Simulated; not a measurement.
**Effective masses and thermopower of LiF under load (space group Fm-3m)**

Data:

```
CELL_PARAMETERS angstrom
      0.00000     2.04164     2.04164
      2.04164     0.00000     2.04164
      2.04164     2.04164     0.00000
ATOMIC_POSITIONS crystal
  Li 0.00000 0.00000 0.00000
  F  0.50000 0.50000 0.50000
```

Method: r2SCAN, rigid bands (plane waves, PAW, scalar-relativistic). Condition of this run: hydrostatic pressure of -3.6 GPa (compression positive) (the target of the relaxation). Cell: cell and atoms relaxed with PBEsol, then loaded as said.

- band gap = 9.69 eV
- electron conductivity mass (300 K, dilute) = 0.86 mₑ
- hole conductivity mass (300 K, dilute) = 3.8 mₑ
- effective density of states N_c (300 K) = 2.0e19 cm⁻³
- effective density of states N_v (300 K) = 2.2e21 cm⁻³
- density-of-states mass, electrons = 0.87 mₑ
- density-of-states mass, holes = 19.9 mₑ
- Seebeck coefficient, n-type 1e19 cm⁻³, 300 K = -277 μV/K
- best n-type power factor at 300 K for τ = 10 fs (best axis; densities from 1e16 to 1e21 cm⁻³ tried, whether or not they can be reached) = 3.8 μW/(cm·K²) at 1e20 cm⁻³
- Seebeck coefficient, p-type 1e19 cm⁻³, 300 K = 655 μV/K

Rigid bands; masses and Seebeck coefficients take one relaxation time τ for all states and one kind of carrier; polarons and phonon drag are left out. Spin-orbit coupling is left out. Geometry: cell and atoms relaxed with PBEsol.
